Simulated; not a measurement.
Starting geometry of a relaxation of a model of amorphous In24O37Be, as a machine-learned potential (CHGNet) left it. It is a model cell: composition and starting density were chosen by hand, and all elements were melted together.

```
CELL_PARAMETERS angstrom
      9.53829     0.00000     0.00000
      0.00000     9.53829     0.00000
      0.00000     0.00000     9.53829
ATOMIC_POSITIONS crystal
  In 0.63632 0.29715 0.66911
  In 0.71734 0.46221 0.96241
  In 0.88187 0.68274 0.13946
  In 0.17787 0.95459 0.04723
  In 0.54147 0.90339 0.96543
  In 0.67199 0.33726 0.31656
  In 0.81639 0.05070 0.17219
  In 0.37940 0.48282 0.76307
  In 0.69792 0.96418 0.47537
  In 0.08529 0.86322 0.41171
  In 0.36938 0.87973 0.62322
  In 0.05665 0.31915 0.10486
  In 0.85789 0.07491 0.81902
  In 0.84209 0.58419 0.47740
  In 0.19753 0.54934 0.44231
  In 0.33263 0.25446 0.43857
  In 0.41390 0.25313 0.06146
  In 0.27960 0.62389 0.09638
  In 0.00426 0.38731 0.75150
  In 0.97053 0.21847 0.45555
  In 0.24101 0.14717 0.77595
  In 0.72525 0.72160 0.75155
  In 0.55742 0.71853 0.29598
  In 0.08298 0.74287 0.79594
  O  0.14936 0.30912 0.89310
  O  0.35710 0.61155 0.31361
  O  0.80494 0.30464 0.82841
  O  0.92681 0.00352 0.42113
  O  0.70323 0.04362 0.98294
  O  0.70331 0.74583 0.52816
  O  0.39139 0.14308 0.26103
  O  0.81157 0.36769 0.51547
  O  0.47190 0.89883 0.41324
  O  0.93766 0.58950 0.69110
  O  0.67117 0.11686 0.32496
  O  0.89818 0.86219 0.77133
  O  0.89088 0.25874 0.24159
  O  0.29810 0.08294 0.57208
  O  0.71901 0.68889 0.97319
  O  0.19078 0.74931 0.57096
  O  0.22761 0.92518 0.26449
  O  0.22000 0.42092 0.61947
  O  0.20872 0.92546 0.80803
  O  0.71952 0.56074 0.28825
  O  0.99914 0.08751 0.03120
  O  0.44785 0.77274 0.10749
  O  0.44131 0.27745 0.81570
  O  0.52572 0.82956 0.76110
  O  0.08440 0.75222 0.04880
  O  0.51710 0.35916 0.48753
  O  0.59499 0.36004 0.10789
  O  0.60452 0.51434 0.75876
  O  0.26274 0.40566 0.11937
  O  0.01288 0.65684 0.35028
  O  0.26123 0.62259 0.87104
  O  0.13709 0.33693 0.36565
  O  0.01806 0.17396 0.67079
  O  0.92986 0.49064 0.03532
  O  0.76004 0.84124 0.23953
  O  0.69346 0.08475 0.65782
  O  0.36391 0.05709 0.97865
  Be 0.37494 0.98871 0.30632
```

Calculation: PBE, scalar-relativistic without spin-orbit coupling (plane waves to 420 eV, PAW). Sampling: the zone centre alone; Fermi-Dirac width 0.02 eV; no spin polarisation. The cell may change its shape at fixed volume.

Neighbours within In-In 3.12 Å, In-O 2.76 Å, In-Be 2.62 Å, O-O 1.58 Å, O-Be 1.94 Å, Be-Be 2.11 Å count as bonded. Two cations that share two anions don't count as bonded, nor two that share one unless they lie closer than In-In 3.04 Å, In-Be 2.55 Å, Be-Be 2.05 Å.

What does the relaxation do?

The energy falls by 25 meV/atom in 32 steps, and the largest force component goes from 0.39 to 0.020 eV/Å. The run converged. Stress components of up to 0.3 GPa stay. Mean coordination at one set of cut-offs (metal atoms count anions alone where O, N, F or Cl are present): In 5.38 to 5.38, O 3.57 to 3.57, Be 3.00 to 3.00.

Which 6 atoms move most, and how (Å, apart from the cell's own change and a common shift)?


| atom | dx | dy | dz |
|---|---|---|---|
| In8 | -0.59 | -0.34 | 0.91 |
| In17 | 0.80 | -0.74 | -0.09 |
| O59 | 0.82 | 0.12 | -0.04 |
| In10 | -0.42 | -0.20 | -0.25 |
| In12 | 0.29 | 0.30 | 0.22 |
| O53 | 0.25 | 0.32 | -0.21 |
